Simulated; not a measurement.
# PbTiO3 under a change: Pb vacancy, symmetric start

The parent structure is a 10-atom supercell of PbTiO3 (space group P4mm, No. 99; a = 3.8589 Å, c = 4.2691 Å) at its relaxed geometry.

One thing is altered: a neutral Pb vacancy, symmetric start, atoms relaxed at fixed cell.

Method: Kohn–Sham DFT with the PBEsol functional, run with PAW and 420 eV plane waves, spin-orbit coupling left out, earlier PAW set. Γ-centred 6×6×6 mesh, Fermi–Dirac width 0.01 eV.

The energy gained by relaxation amounts to 0.08 eV and the largest displacement of a host atom from its site in the perfect cell amounts to 0.10 Å.

Final structure:

```xyz
9
Lattice="3.8589 -3.8589 0.0000 0.0000 3.8589 -4.2691 0.0000 3.8589 4.2691" Properties=species:S:1:pos:R:3 pbc="T T T"
Ti     1.9294     1.9294     1.9592
Ti     1.9294     1.9294    -2.3099
Pb     0.0000     3.8589     0.1035
O      1.9294     1.9294     3.7265
O      1.9294     1.9294    -0.5426
O      1.9818     0.0000     1.6196
O      1.8771     3.8589     1.6196
O      0.0000     1.9818     1.6196
O      0.0000     5.7360     1.6196
```

Cost of the whole job for the changed cell (relaxation, final SCF and bands): about 3 core-minutes (a rough figure).

The magnetic state is the one reached from the starting moments; the real material's order can differ, and small cells can't hold many antiferromagnetic ones. In so small a cell the defect repeats every few ångströms: this is an ordered compound, not a dilute defect. A case with no gap was solved on a k-mesh chosen for an insulator, which is coarse for it. The defect started on the symmetric site and kept its symmetry, so it may sit on a saddle. No Hubbard U is applied, and correlation can decide whether such a compound is a metal. Spin-polarised in the final run: Pb vacancy; the other runs are not. The defect cell is spin-polarised and ends with 1.6 μB, a fractional moment that hangs on the mesh and smearing.
